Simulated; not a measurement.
A structure of GaN-ML on MoSe2 (MoSe2 trigonal-prismatic (1H); with Se of the lower layer towards Ga/N of the upper; GaN-ML a predicted or substrate-bound sheet, here free; layers strained to one cell) off equilibrium:

```yaml
crystal:
  lattice:
    - [3.28228, 0.00000, 0.00000]
    - [-1.64114, 2.84254, 0.00000]
    - [0.00000, 0.00000, 24.69000]
  atoms:
    - { symbol: Se, position: [0.66667, 0.33333, 0.36452] }
    - { symbol: Mo, position: [0.33333, 0.66667, 0.43216] }
    - { symbol: Se, position: [0.66667, 0.33333, 0.49980] }
    - { symbol: Ga, position: [0.66667, 0.33333, 0.63548] }
    - { symbol: N, position: [0.33333, 0.66667, 0.63548] }
```

The numbers are results of PBE+D3(BJ) (plane waves to 420 eV, PAW), not measurements. Scalar-relativistic, without spin–orbit coupling; the runs are not spin-polarised. Its k-point mesh 12×12×1, Fermi–Dirac width 0.01 eV. A dipole correction is on.

**Question.** What forces act on the atoms (eV/Å, in the order given)?

**Answer.** 
```csv
atom,Fx,Fy,Fz
Se1,0.000,0.000,-0.072
Mo2,0.000,0.000,0.045
Se3,0.000,0.000,0.124
Ga4,0.000,0.000,-0.139
N5,0.000,0.000,0.043
```
